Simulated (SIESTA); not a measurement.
Input and output of a self-consistent single point for the (100) slab of RbBi2 (cut from a parent of space group no. 227; 12 atoms in the cell) (SIESTA).

Method of the run: GGA PBEsol, numerical atomic orbitals DZP, PseudoDojo PBEsol standard norm-conserving potentials (rewritten from UPF to PSML) (SIESTA).

The change in words: vacuum of 6 angstrom (first run: 14 Å); Slab.DipoleCorrection: default → vacuum. Reference geometry:
```yaml
crystal:
  lattice:
    - [6.76983, 0.00000, 0.00000]
    - [-6.76983, 6.76983, 0.00000]
    - [0.00000, 0.00000, 22.37718]
  atoms:
    - { symbol: Bi, position: [0.75000, 0.25000, 0.31282] }
    - { symbol: Bi, position: [0.75000, 0.00000, 0.41978] }
    - { symbol: Bi, position: [0.25000, 0.00000, 0.41978] }
    - { symbol: Bi, position: [0.25000, 0.75000, 0.31282] }
    - { symbol: Bi, position: [0.75000, 0.75000, 0.52674] }
    - { symbol: Bi, position: [0.75000, 0.50000, 0.63370] }
    - { symbol: Bi, position: [0.25000, 0.50000, 0.63370] }
    - { symbol: Bi, position: [0.25000, 0.25000, 0.52674] }
    - { symbol: Rb, position: [0.00000, 0.50000, 0.47326] }
    - { symbol: Rb, position: [0.50000, 0.50000, 0.36630] }
    - { symbol: Rb, position: [0.00000, 0.00000, 0.68718] }
    - { symbol: Rb, position: [0.50000, 0.00000, 0.58022] }
```

Reference input (self-consistent single point, DFT, GGA PBEsol, numerical atomic orbitals DZP, PseudoDojo PBEsol standard norm-conserving potentials (rewritten from UPF to PSML)): XC.functional = GGA; XC.authors = PBEsol; potentials = PseudoDojo PBEsol standard; PAO.BasisSize = DZP; PAO.EnergyShift = 0.005 Ry; MeshCutoff = 300 Ry; kgrid.MonkhorstPack = 3 3 1; OccupationFunction = FD; ElectronicTemperature = 100 meV; MaxSCFIterations = 150; SCF.Mixer.Method = Pulay; SCF.Mixer.Weight = 0.1. This run's input differs from it in these lines:

```diff
@@ -14,3 +14,3 @@
    -12.793120831   12.793120831    0.000000000
-     0.000000000    0.000000000   42.286734083
+     0.000000000    0.000000000   27.168902409
 %endblock LatticeVectors
@@ -18,14 +18,14 @@
 %block AtomicCoordinatesAndAtomicSpecies
-     3.384914000    1.692457000    7.000005819  1
-     5.077371000    0.000000000    9.393490941  1
-     1.692457000    0.000000000    9.393490941  1
-    -3.384914000    5.077371000    7.000005819  1
-     0.000000000    5.077371000   11.786886555  1
-     1.692457000    3.384914000   14.180371677  1
-    -1.692457000    3.384914000   14.180371677  1
-     0.000000000    1.692457000   11.786886555  1
-    -3.384914000    3.384914000   10.590177559  2
-     0.000000000    3.384914000    8.196670060  2
-     0.000000000    0.000000000   15.377170181  2
-     3.384914000    0.000000000   12.983685059  2
+     3.384914000    1.692457000    2.999996549  1
+     5.077371000    0.000000000    5.393478057  1
+     1.692457000    0.000000000    5.393478057  1
+    -3.384914000    5.077371000    2.999996549  1
+     0.000000000    5.077371000    7.786887680  1
+     1.692457000    3.384914000   10.180369188  1
+    -1.692457000    3.384914000   10.180369188  1
+     0.000000000    1.692457000    7.786887680  1
+     3.384914000    3.384914000    6.590175680  2
+     0.000000000    3.384914000    4.196665417  2
+     0.000000000    0.000000000   11.377167451  2
+     3.384914000    0.000000000    8.983685943  2
 %endblock AtomicCoordinatesAndAtomicSpecies
@@ -44,2 +44,3 @@
 ElectronicTemperature        100.0 meV
+Slab.DipoleCorrection        vacuum
```

Output (repeated stretches shortened):

```
        iscf     Eharris(eV)        E_KS(eV)     FreeEng(eV)     dDmax    Ef(eV) dHmax(eV)
   scf:    1   -20717.521961   -20718.990821   -20719.280105  0.762805 -3.684675  2.420260
   scf:    2   -20719.364927   -20719.185177   -20719.478318  0.022645 -3.674890  2.109701
   scf:    3   -20719.723971   -20719.472185   -20719.771605  0.057532 -3.649606  1.316889
   scf:    4   -20719.734101   -20719.622088   -20719.923317  0.074773 -3.616465  0.452534
   scf:    5   -20719.642239   -20719.632617   -20719.934068  0.010801 -3.612043  0.290928
   [... 5 lines left out ...]
   scf:   11   -20719.641564   -20719.641644   -20719.942607  0.000762 -3.595706  0.001518
   scf:   12   -20719.641650   -20719.641647   -20719.942607  0.000064 -3.595676  0.001241
   scf:   13   -20719.641666   -20719.641657   -20719.942608  0.000202 -3.595618  0.000465
   scf:   14   -20719.641660   -20719.641658   -20719.942608  0.000035 -3.595610  0.000330
SCF Convergence by DM+H criterion
max |DM_out - DM_in|         :     0.0000350671
max |H_out - H_in|      (eV) :     0.0003304607
SCF cycle converged after 14 iterations

Using DM_out to compute the final energy and forces

siesta: E_KS(eV) =           -20719.6417

siesta: E_KS - E_eggbox =    -20719.6417

siesta: Atomic forces (eV/Ang):
     1   -0.000152    0.149397    0.112826
     2   -0.040220    0.000050   -0.392836
     3    0.040220   -0.000050   -0.392836
     4    0.000152   -0.149397    0.112826
     5   -0.000002    0.130828    0.214958
     6    0.185736   -0.000143    0.130584
     7   -0.185736    0.000143    0.130584
     8    0.000002   -0.130829    0.214958
     9   -0.000000   -0.000000   -0.005082
    10    0.000000   -0.000000   -0.303741
    11   -0.000000   -0.000000    0.194749
   [... lines left out ...]
siesta: FreeEng =    -20719.942608
   [... lines left out ...]
siesta:     0.005782    0.000022    0.000000
siesta:     0.000022    0.011428   -0.000000
siesta:     0.000000   -0.000000   -0.003454

siesta: Cell volume =        658.913638 Ang**3

siesta: Pressure (static):
siesta:                Solid            Molecule  Units
siesta:          -0.00004994         -0.00006994  Ry/Bohr**3
siesta:          -0.00458551         -0.00642163  eV/Ang**3
siesta:          -7.34680251        -10.28858808  kBar
```

The run converged in 14 iterations. Against the reference run the free energy drops by 9.2 meV/atom and the largest force goes from 0.405 to 0.395 eV/Å.

The starting cell comes from a database of computed structures (which also holds hypothetical and non-ambient phases and stackings), without a prior relaxation at this level. The slab is cut from that crystal, and its faces are unrelaxed. Its lattice was rescaled by up to half a per cent. Values carry the incompleteness of an atom-centred basis.

Cost on one core of a shared machine: roughly 2 min.
